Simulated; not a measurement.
Starting structure for the (100) surface of bcc W in its 1x1 cell (the real clean face reconstructs), outermost plane spacing 1.59 Å in the ideal cut.

```
CELL_PARAMETERS angstrom
      3.18429     0.00000     0.00000
      0.00000     3.18429     0.00000
      0.00000     0.00000    26.00000
ATOMIC_POSITIONS crystal
  W  0.50000 0.50000 0.31629
  W  0.00000 0.00000 0.37753
  W  0.50000 0.50000 0.43876
  W  0.00000 0.00000 0.50000
  W  0.50000 0.50000 0.56124
  W  0.00000 0.00000 0.62247
  W  0.50000 0.50000 0.68371
```

The numbers are results of PBE (plane waves to 420 eV, PAW), not measurements.

Set-up: 7 atoms, 9.6 Å thick at the start (thin: gaps and levels are the slab's own); mesh 12x12x1; 0.1 eV smearing; dipole correction on; all atoms relaxed; symmetry of the start imposed; no spin, no spin-orbit, no U.

**Question.** Which atoms move most when this structure relaxes, how far, and what energy is gained?

**Answer.** the energy falls by 0.35 eV. Moves over a fifth of the largest (Å, atoms counted from 1):

| atom | Δx | Δy | Δz |
|---|---|---|---|
| W1 | 0.00 | 0.00 | 0.16 |
| W7 | 0.00 | 0.00 | -0.16 |

Path of the relaxation:

| step | E − E_final (eV) | largest force component (eV/Å) |
|---|---|---|
| 1 | 0.346 | 1.737 |
| 2 | 0.270 | 1.944 |
| 3 | 0.042 | 0.398 |
| 4 | 0.004 | 0.176 |
| 5 | 0.000 | 0.004 |
| 6 | 0.000 | 0.004 |
